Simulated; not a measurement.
ZrO2 (model structure, started from the polar ZrO2 type, Pca2₁, No. 29, 12 atoms in the cell), treated with LDA (plane waves, PAW).

Numerical settings: plane-wave cutoff 520 eV, 6×8×8 k mesh (along the axes of the cell as run), Fermi–Dirac smearing 0.01 eV, scalar-relativistic PAW data made under PBE.

Cell (relaxed at this level):

```
CELL_PARAMETERS angstrom
      5.21346     0.00000     0.00000
      0.00000     5.01506     0.00000
      0.00000     0.00000     5.03009
ATOMIC_POSITIONS crystal
  Zr 0.03141 0.26770 0.24655
  Zr 0.96859 0.73230 0.74655
  Zr 0.53141 0.73230 0.24655
  Zr 0.46859 0.26770 0.74655
  O  0.36801 0.07169 0.10979
  O  0.63199 0.92831 0.60979
  O  0.86801 0.92831 0.10979
  O  0.13199 0.07169 0.60979
  O  0.23407 0.53940 0.99966
  O  0.76593 0.46060 0.49966
  O  0.73407 0.46060 0.99966
  O  0.26593 0.53940 0.49966
```

**Question.** What does this level give for the band gap, smallest direct gap on the k points sampled and Γ–Γ gap?

**Answer.** 
* **band gap**: 3.90 eV
* **smallest direct gap on the k points sampled**: 4.00 eV
* **Γ–Γ gap**: 4.45 eV

Spin–orbit coupling is not included.

Computed values are for the static lattice.

Cost on a shared machine: very roughly 90 core-seconds.

A model structure was made by putting elements into a prototype or built by hand; here it ended with the formula and space group of a phase in our tables.
